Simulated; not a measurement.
Take Ag in the fcc (Cu type) structure (space group Fm-3m, No. 225; relaxed with 0.1 eV smearing) as the base.

```
CELL_PARAMETERS angstrom
      0.00000     2.07416     2.07416
      2.07416     0.00000     2.07416
      2.07416     2.07416     0.00000
ATOMIC_POSITIONS crystal
  Ag 0.00000 0.00000 0.00000
```

Cartesian axes are those of the cell as printed.

Method: Kohn–Sham DFT with the PBE functional, run with PAW and 420 eV plane waves, no SOC.

Strains are applied to the cell and any free atomic positions relax; under biaxial strain the out-of-plane vector relaxes too.

One change was made to it. Results:

| quantity | base | after |
|---|---|---|
| pressure (mean of the normal stresses, compression positive) | 0.0 GPa | 1.2 GPa |
| shortest interatomic distance | 2.933 Å | 2.875 Å |

Problem. Which change produced these results?
(A) biaxial strain +2.00 %, plane normal [001], relaxed out of plane
(B) biaxial strain −1.00 %, plane normal [001], relaxed out of plane
(C) biaxial strain +2.50 %, plane normal [001], relaxed out of plane
(D) biaxial strain −2.00 %, plane normal [001], relaxed out of plane
(E) biaxial strain +1.50 %, plane normal [001], relaxed out of plane

Solution. D, biaxial strain −2.00 %, plane normal [001], relaxed out of plane. For comparison, the pressure in the other runs: biaxial strain −1.00 %, plane normal [001], relaxed out of plane gives 0.5 GPa; biaxial strain +1.50 %, plane normal [001], relaxed out of plane gives -0.6 GPa; biaxial strain +2.00 %, plane normal [001], relaxed out of plane gives -0.8 GPa; biaxial strain +2.50 %, plane normal [001], relaxed out of plane gives -0.9 GPa.

No phonon test of stability was made.
